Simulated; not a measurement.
Step 3 of the relaxation of B vacancy + 2 H in bulk hexagonal BN (AA'), charge 0: positions (Å) and forces (eV/Å). Calculation: PBE-D3(BJ), PAW (plane waves to 420 eV). 2×2×2 Γ-centred k-points, spin-polarised from a moment of 1 μB. The relaxation began from the geometry relaxed at the charge before, with small random moves. Other starts of this defect can end lower.

```
129
Lattice="10.0258 0.0000 0.0000 -5.0129 8.6826 0.0000 0.0000 0.0000 13.2420" Properties=species:S:1:pos:R:3:forces:R:3 pbc="T T T"
B      1.2503     0.7318     4.9638    0.0314    0.0080    0.0404
N     -0.0026     1.4569     4.9792   -0.0201   -0.0361   -0.0994
N      1.3293     0.6650     1.2995    0.1163   -0.0795    0.1721
B      0.0016     1.4471     8.2741   -0.0232   -0.0145    0.0029
B      1.2728     0.7028    11.5566   -0.0240   -0.0571   -0.0748
N      0.0184     1.4254    11.5717   -0.0030    0.0653    0.0595
N      1.2543     0.7232     8.2685    0.0183    0.0028   -0.0072
B     -1.2743     3.6527     1.8237   -0.0704   -0.0414    0.0447
B     -0.0027     2.9046     4.9999   -0.0034    0.0289    0.1052
N     -1.2572     3.6268     5.0212    0.0146   -0.0005   -0.0385
N     -0.0203     3.0108     2.0309   -0.0820   -0.0862   -0.0876
B     -1.2521     3.6177     8.2791    0.0034   -0.0164   -0.0051
B      0.0169     2.8731    11.5895    0.0016   -0.0343   -0.0452
N     -1.2358     3.5964    11.5985    0.0012    0.0172    0.0196
N      0.0012     2.8941     8.2785    0.0041    0.0037    0.0091
B     -2.5182     5.7954     1.6606   -0.0862   -0.0858    0.0120
B     -1.2570     5.0731     5.0016    0.0195    0.0106    0.0006
N     -2.5098     5.7965     4.9809    0.0021    0.0084   -0.0115
N     -1.2703     5.0859     1.6990    0.0375   -0.0123   -0.0348
B     -2.5050     5.7883     8.2728   -0.0086   -0.0093    0.0019
B     -1.2358     5.0434    11.5907   -0.0256    0.0100   -0.0079
N     -2.4892     5.7673    11.5733    0.0265   -0.0204    0.0105
N     -1.2520     5.0646     8.2777    0.0036    0.0100    0.0028
B     -3.7531     7.9380     1.4981   -0.0013    0.1411   -0.0725
B     -2.5097     7.2432     4.9618    0.0188    0.0176    0.0185
N     -3.7621     7.9677     4.9525   -0.0232    0.0019   -0.0188
N     -2.5085     7.2302     1.6252    0.0054   -0.0439    0.0218
B     -3.7582     7.9586     8.2671   -0.0154    0.0046    0.0072
B     -2.4879     7.2142    11.5557   -0.0786    0.0224   -0.0002
N     -3.7422     7.9372    11.5369    0.0302   -0.0051    0.0318
N     -2.5051     7.2352     8.2681    0.0116    0.0025   -0.0030
B      2.5018     1.4473     1.5502    0.0389   -0.0089   -0.0315
B      3.7567     0.7311     4.9647    0.0001    0.0285   -0.0142
N      2.5033     1.4554     4.9673   -0.0101    0.0030    0.0000
N      3.7499     0.7257     1.6614    0.0209   -0.0315   -0.0229
B      2.5078     1.4468     8.2703   -0.0128   -0.0096    0.0082
B      3.7770     0.7038    11.5567    0.0073   -0.0224   -0.0133
N      2.5250     1.4273    11.5426   -0.0020    0.0344    0.0388
N      3.7610     0.7231     8.2698    0.0000   -0.0025   -0.0044
B      1.2418     3.6347     1.7745    0.0946   -0.0219    0.0136
B      2.5032     2.9033     4.9892    0.0396   -0.0252   -0.0018
N      1.2516     3.6265     5.0183   -0.0202    0.0197   -0.0649
N      2.4856     2.8946     1.6602   -0.1422   -0.0260    0.0064
B      1.2546     3.6173     8.2765   -0.0111    0.0072   -0.0087
B      2.5230     2.8740    11.5663    0.0237   -0.0258   -0.0108
N      1.2697     3.5967    11.5886   -0.0022    0.0077    0.0030
N      2.5076     2.8937     8.2730    0.0035    0.0001    0.0022
B     -0.0137     5.7979     1.6793   -0.0289    0.0202    0.0046
B      1.2501     5.0734     4.9990    0.0217   -0.0086    0.0217
N     -0.0030     5.7967     4.9935   -0.0153   -0.0174   -0.0151
N      1.2387     5.0746     1.6623   -0.0196    0.0283    0.0187
B      0.0013     5.7883     8.2762    0.0014   -0.0111    0.0023
B      1.2697     5.0436    11.5887    0.0277    0.0267   -0.0030
N      0.0169     5.7678    11.5914    0.0010   -0.0194   -0.0008
N      1.2546     5.0646     8.2770   -0.0077   -0.0085    0.0049
B     -1.2636     7.9615     1.6450    0.0151    0.0490    0.0108
B     -0.0030     7.2431     4.9744   -0.0031    0.0286   -0.0030
N     -1.2564     7.9670     4.9620    0.0019   -0.0189    0.0058
N     -0.0140     7.2408     1.6628    0.0784    0.0110    0.0014
B     -1.2517     7.9587     8.2700   -0.0113   -0.0026    0.0053
B      0.0166     7.2143    11.5776    0.0120    0.0461   -0.0101
N     -1.2362     7.9387    11.5636    0.0270    0.0001    0.0067
N      0.0014     7.2351     8.2733   -0.0041    0.0026   -0.0008
B      4.9935     1.4545     1.6852   -0.0517    0.1462    0.0288
B      6.2637     0.7318     4.9730   -0.0258    0.0034    0.0096
N      5.0099     1.4551     4.9716    0.0079   -0.0010    0.0057
N      6.2349     0.7259     1.6902    0.2973   -0.1659   -0.0665
B      5.0140     1.4466     8.2732    0.0112    0.0045    0.0003
B      6.2837     0.7039    11.5756    0.0092   -0.0293   -0.0101
N      5.0306     1.4266    11.5696   -0.0190    0.0088    0.0111
N      6.2675     0.7232     8.2745   -0.0192   -0.0025   -0.0021
B      3.7400     3.6201     1.6601    0.0796   -0.0421    0.0207
B      5.0103     2.9025     4.9785   -0.0181   -0.0097   -0.0077
N      3.7573     3.6263     4.9793   -0.0159    0.0082    0.0094
N      4.9973     2.9007     1.6749    0.0062   -0.0079   -0.0386
B      3.7606     3.6172     8.2728    0.0104    0.0094    0.0079
B      5.0296     2.8734    11.5723    0.0114    0.0139   -0.0024
N      3.7765     3.5972    11.5678   -0.0097   -0.0211    0.0198
N      5.0140     2.8938     8.2745   -0.0027   -0.0053   -0.0061
B      2.4907     5.7851     1.6316    0.1855   -0.0415   -0.0608
B      3.7572     5.0737     4.9763   -0.0111   -0.0196    0.0024
N      2.5036     5.7968     4.9793   -0.0050    0.0058   -0.0121
N      3.7463     5.0658     1.6475   -0.0544    0.0623   -0.0005
B      2.5076     5.7878     8.2739    0.0126    0.0195    0.0029
B      3.7761     5.0432    11.5706    0.0291    0.0562   -0.0008
N      2.5234     5.7680    11.5771   -0.0366   -0.0396    0.0070
N      3.7610     5.0644     8.2722   -0.0028   -0.0077   -0.0039
B      1.2373     7.9622     1.6548   -0.0673   -0.0020   -0.0105
B      2.5035     7.2438     4.9685    0.0024    0.0037    0.0127
N      1.2501     7.9671     4.9694    0.0087   -0.0048   -0.0063
N      2.4817     7.2257     1.6149    0.0047    0.2767    0.0076
B      1.2544     7.9587     8.2738    0.0195   -0.0020    0.0022
B      2.5221     7.2149    11.5726    0.0825    0.0248   -0.0163
N      1.2700     7.9386    11.5738   -0.0312    0.0067    0.0286
N      2.5078     7.2352     8.2732   -0.0075   -0.0064   -0.0089
B      7.4962     1.4607     1.6711   -0.0835    0.6122    0.1092
B      8.7694     0.7323     4.9682   -0.0062   -0.0156    0.0954
N      7.5165     1.4557     4.9855    0.0121    0.0139   -0.0505
N      8.6435     0.6657     1.5330   -0.2650   -0.0850   -0.0856
B      7.5202     1.4468     8.2762    0.0290   -0.0041    0.0075
B      8.7900     0.7041    11.5803   -0.0113   -0.0748   -0.0547
N      7.5364     1.4268    11.5828   -0.0051    0.0295    0.0056
N      8.7739     0.7233     8.2746    0.0013    0.0151   -0.0127
B      6.2533     3.6262     1.6949   -0.0838   -0.0736    0.0121
B      7.5166     2.9037     4.9990   -0.0250   -0.0311    0.0067
N      6.2627     3.6263     4.9869    0.0155    0.0134    0.0051
N      7.5083     2.9089     1.7460   -0.0853   -0.0673    0.0218
B      6.2673     3.6172     8.2754    0.0037    0.0061    0.0058
B      7.5366     2.8737    11.5896   -0.0137   -0.0276   -0.0086
N      6.2829     3.5970    11.5816    0.0114   -0.0154    0.0098
N      7.5205     2.8938     8.2789   -0.0011    0.0057   -0.0003
B      5.0020     5.7917     1.6250   -0.0812   -0.0447    0.0240
B      6.2631     5.0735     4.9788   -0.0209   -0.0136    0.0064
N      5.0098     5.7973     4.9685    0.0185   -0.0015   -0.0177
N      6.2532     5.0698     1.6626    0.0383    0.0397   -0.0057
B      5.0145     5.7876     8.2697   -0.0148    0.0213    0.0029
B      6.2835     5.0433    11.5728   -0.0303    0.0389   -0.0027
N      5.0298     5.7672    11.5640    0.0030   -0.0344   -0.0021
N      6.2674     5.0644     8.2726    0.0144   -0.0057   -0.0016
B      3.7467     7.9512     1.5765    0.5043   -0.4340    0.0733
B      5.0106     7.2440     4.9577   -0.0242    0.0115    0.0144
N      3.7568     7.9678     4.9603    0.0147    0.0024   -0.0378
N      5.0082     7.2350     1.5620   -0.1733   -0.0767    0.0015
B      3.7611     7.9591     8.2704    0.0027   -0.0118    0.0115
B      5.0302     7.2142    11.5535   -0.0097    0.0273   -0.0103
N      3.7768     7.9383    11.5616   -0.0288    0.0059    0.0287
N      5.0143     7.2350     8.2657    0.0015   -0.0036    0.0015
H      0.4701     1.1164     1.0090   -0.1268    0.0516   -0.1410
H     -0.0501     2.0420     2.3312    0.0154    0.0194    0.0612
```

The cell's energy here lies 0.027 eV above the relaxed end, reached after 10 steps.
